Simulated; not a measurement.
Consider a 24-atom cell of (Ce,Sn)O2 started in the monoclinic (baddeleyite) structure, site fractions Ce 0.750, Sn 0.250, short-range order +0.05 among the nearest mixed sites of the first mixed sublattice (0 is random, a negative value favours unlike neighbours), space group P2_1 at the end. Its start:

```yaml
crystal:
  lattice:
    - [10.88423, 0.00000, -1.09615]
    - [0.00000, 5.40142, 0.00000]
    - [0.16850, 0.00000, 5.63173]
  atoms:
    - { symbol: Sn, position: [0.12839, 0.47283, 0.69318] }
    - { symbol: Ce, position: [0.62257, 0.51699, 0.73585] }
    - { symbol: Ce, position: [0.37111, 0.51273, 0.24928] }
    - { symbol: Ce, position: [0.86867, 0.53530, 0.27203] }
    - { symbol: Sn, position: [0.37161, 0.97283, 0.80682] }
    - { symbol: Ce, position: [0.87743, 0.01699, 0.76415] }
    - { symbol: Ce, position: [0.12889, 0.01273, 0.25072] }
    - { symbol: Ce, position: [0.63133, 0.03530, 0.22797] }
    - { symbol: O, position: [0.03823, 0.27380, 0.94428] }
    - { symbol: O, position: [0.51207, 0.22907, 0.90651] }
    - { symbol: O, position: [0.49230, 0.75371, 0.04247] }
    - { symbol: O, position: [0.97659, 0.80939, 0.08433] }
    - { symbol: O, position: [0.46177, 0.77380, 0.55572] }
    - { symbol: O, position: [0.98793, 0.72907, 0.59349] }
    - { symbol: O, position: [0.00770, 0.25371, 0.45753] }
    - { symbol: O, position: [0.52341, 0.30939, 0.41567] }
    - { symbol: O, position: [0.24510, 0.69189, 0.91189] }
    - { symbol: O, position: [0.74053, 0.77708, 0.97985] }
    - { symbol: O, position: [0.29533, 0.15147, 0.09274] }
    - { symbol: O, position: [0.76256, 0.27575, 0.01701] }
    - { symbol: O, position: [0.25490, 0.19189, 0.58811] }
    - { symbol: O, position: [0.75947, 0.27708, 0.52015] }
    - { symbol: O, position: [0.20467, 0.65147, 0.40726] }
    - { symbol: O, position: [0.73744, 0.77575, 0.48299] }
```

Values marked by level come from PBE (plane waves to 420 eV, PAW); HSE06 (plane waves to 420 eV, PAW). Geometries and values that name no level are of the first. Scalar-relativistic, without spin–orbit coupling; the runs are not spin-polarised; cerium has no Hubbard term. Its k-point mesh 2×4×4, Fermi–Dirac width 0.01 eV. HSE06 ran on meshes of its own (2×3×3); its edges and gaps are taken over the mesh and over extra points off it, mostly where PBE has its edges.

Q: Predict the alloy's volume, bond lengths and gap.

A: 
| Property | Result |
|---|---|
| volume per atom | 13.59 Å³ |
| Ce–O bonds (within 1.22 times the sum of covalent radii) | 2.398 Å on average, from 2.150 to 2.861 (48) |
| O–Sn bonds (within 1.22 times the sum of covalent radii) | 2.125 Å on average, from 2.073 to 2.173 (12) |
| check of the structure type | not passed: over a tenth of the atoms count other neighbours than the ideal type within 1.2 times their shortest bond (scaled by covalent radii), so no mixing enthalpy is given |
| PBE gap over the mesh and listed points off it | 1.92 eV |
| HSE06 gap (2×3×3 mesh) | 3.54 eV |
